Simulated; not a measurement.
Defect: interstitial H in zinc-blende GaN, charge state -1. The step: a concerted move, in which H travels most; the atom moves 1.22 Å along (0.25, -0.08, -0.07) of the unit cell; at the end the H atom sits in a stretched Ga–N bond, bound to the N atom; the moving atom starts with neighbours 3 Ga at 2.10; N at 1.05 Å and ends with Ga at 1.84; N at 1.02 Å. DFT values are from the program (plane-wave PAW, 420 eV unless said) in a cell of 64 host sites, spin-restricted, static, with no finite-size correction. The host's phase is taken as given; its stability against other phases was not computed. The charge state is imposed; whether it is stable for some Fermi level was not computed. Sites that were not tried may lie lower. The start lies 0.063 eV above the lowest site run (PBE). For the PBE band: the saddle point's order was not checked, and it lies on a symmetry element of the cell, where a band can be held.

```
Level                                                                    Forward barrier (eV)  Cost of the band or of the saddle's single point
-----------------------------------------------------------------------  --------------------  ------------------------------------------------
CHGNet universal potential (has no charge state), its own band                           0.02                                                 -
PBE, one k-point at (0.250, 0.250, 0.250), band relaxed                                  0.04                    around 26 core-minutes (rough)
PBE, a 2×2×2 k-point mesh shifted by half a step, same geometries                        0.03                       very roughly 3 core-minutes
r2SCAN at 500 eV, one k-point at (0.250, 0.250, 0.250), same geometries                   ___                     very roughly 120 core-seconds
```

**Question.** Fill in the missing entries.

**Answer.** 
- r2SCAN at 500 eV, one k-point at (0.250, 0.250, 0.250), same geometries, Forward barrier (eV): 0.03

The program is a code for electronic structure.
